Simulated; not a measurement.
Given:

Host crystal: monolayer 1T SnS2, with a band gap (PBE, scalar-relativistic without spin-orbit coupling).

End structure of H2O on monolayer 1T SnS2, one in a 2x2 cell, started at the site 'hollow S-S-S over S at depth 3.0 Å':

```yaml
crystal:
  lattice:
    - [7.40229, 0.00000, 0.00000]
    - [-3.70114, 6.41057, 0.00000]
    - [0.00000, 0.00000, 22.00000]
  atoms:
    - { symbol: Sn, position: [0.00060, 0.00061, 0.50004] }
    - { symbol: Sn, position: [0.00175, 0.49903, 0.49885] }
    - { symbol: Sn, position: [0.50086, 0.99971, 0.49930] }
    - { symbol: Sn, position: [0.50000, 0.50000, 0.50000] }
    - { symbol: S, position: [0.16613, 0.33455, 0.56646] }
    - { symbol: S, position: [0.16727, 0.83199, 0.56613] }
    - { symbol: S, position: [0.66861, 0.33338, 0.56611] }
    - { symbol: S, position: [0.66696, 0.83358, 0.56671] }
    - { symbol: S, position: [0.33376, 0.16680, 0.43304] }
    - { symbol: S, position: [0.33566, 0.66748, 0.43227] }
    - { symbol: S, position: [0.83318, 0.16503, 0.43232] }
    - { symbol: S, position: [0.83385, 0.66681, 0.43314] }
    - { symbol: O, position: [0.32960, 0.17352, 0.68851] }
    - { symbol: H, position: [0.47552, 0.23303, 0.67750] }
    - { symbol: H, position: [0.26971, 0.02624, 0.67925] }
```

Set-up: 15 atoms; mesh 3x3x1; 0.01 eV smearing; dipole correction on; 1 atoms held, the rest relaxed; no symmetry held; no spin, no spin-orbit, no U. At the end no host atom lies within bonding distance. In D3-corrected PBE it is, or lies within 0.03 eV of, the lowest of the starts that converged.

A negative adsorption energy means that the adsorbate is more stable on the surface than in its reference.

Question: What is the computed highest filled level below the top vacuum level (PBE with D3(BJ) dispersion)?

Answer: 7.34 eV

Question: What is the computed change of the step from the bottom to the top vacuum level, against the clean slab (PBE with D3(BJ) dispersion)?

Answer: 0.50 eV

Question: Give the adsorption energy against H2O(g) at the level PBE with D3(BJ) dispersion.

Answer: -0.16 eV

Question: Give the gap of the slab on its k-mesh at the level PBE with D3(BJ) dispersion.

Answer: 1.59 eV
